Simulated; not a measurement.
A computed series for CaF2: thickness series

The parent structure is CaF$_{2}$ in the fluorite structure (space group Fm-3m, No. 225; a = 5.5110 Å). Axes: x, y, z lie along the cube axes.

Free-standing slabs (3 atom(s) a layer) normal to [111] with 15 Å of vacuum; in-plane cell held at bulk.

All numbers come from PBE, no SOC.

| variant | shortest interatomic distance | band gap | smallest direct gap |
|---|---|---|---|
| base | 2.386 Å | 7.14 eV | 7.39 eV |
| 1 layer | 2.395 Å | 6.18 eV | 6.35 eV |
| 2 layers | 2.353 Å | 6.53 eV | 6.74 eV |
| 3 layers | 2.371 Å | 6.61 eV | 6.82 eV |
| 4 layers | 2.366 Å | 6.66 eV | 6.87 eV |
| 5 layers | 2.370 Å | 6.68 eV | 6.89 eV |
| 6 layers | 2.370 Å | 6.69 eV | 6.91 eV |

Stability against distortions was not tested.
